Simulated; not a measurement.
# A computed series for Ga2O3: response to strain

Start from Ga₂O₃ in the corundum structure (space group R-3c, No. 167).

```xyz
10
Lattice="2.5002 1.4435 4.4829 -2.5002 1.4435 4.4829 0.0000 -2.8869 4.4829" Properties=species:S:1:pos:R:3 pbc="T T T"
Ga     0.0000     0.0000     8.6650
Ga     0.0000     0.0000     1.9407
Ga     0.0000     0.0000     4.7837
Ga     0.0000     0.0000    11.5081
O      0.7570     1.5758     5.6037
O     -1.7432    -0.1323     5.6037
O     -0.7570    -1.5758     7.8451
O     -0.9861     1.4435     7.8451
O      1.7432     0.1323     7.8451
O      0.9861    -1.4435     5.6037
```

Cartesian axes are those of the cell as printed.

Strains are applied to the cell and any free atomic positions relax.

Computed with PBEsol, PAW, 420 eV (spin-orbit coupling left out).

Notes on the quantities. energy relative to the base: free energy F.

```json
[
 {"case": "base", "energy relative to the base": "0 meV/atom", "band gap": "2.70 eV", "gap character": "–", "shortest interatomic distance": "193.1 pm"},
 {"case": "tensor shear ε_xz = +0.80 %", "energy relative to the base": "+0.6 meV/atom", "band gap": "2.71 eV", "gap character": "indirect, k = (0.125, 0, -1/4) in the run's primitive reciprocal basis → Γ", "shortest interatomic distance": "192.4 pm"},
 {"case": "tensor shear ε_xz = +1.60 %", "energy relative to the base": "+2.5 meV/atom", "band gap": "2.71 eV", "gap character": "indirect, k = (0.125, 0, -1/4) in the run's primitive reciprocal basis → Γ", "shortest interatomic distance": "191.7 pm"},
 {"case": "tensor shear ε_xz = +2.00 %", "energy relative to the base": "+4.0 meV/atom", "band gap": "2.70 eV", "gap character": "indirect, k = (0.125, 0, -1/4) in the run's primitive reciprocal basis → Γ", "shortest interatomic distance": "191.4 pm"},
 {"case": "tensor shear ε_xz = +1.20 %", "energy relative to the base": "+1.4 meV/atom", "band gap": "2.71 eV", "gap character": "indirect, k = (0.125, 0, -1/4) in the run's primitive reciprocal basis → Γ", "shortest interatomic distance": "192.1 pm"},
 {"case": "tensor shear ε_xz = +0.40 %", "energy relative to the base": "+0.2 meV/atom", "band gap": "2.72 eV", "gap character": "indirect, k = (0.125, 0, -0.125) in the run's primitive reciprocal basis → Γ", "shortest interatomic distance": "192.8 pm"}
]
```

No phonon test of stability was made. Labels are those of the standard path for the cell's own space group.
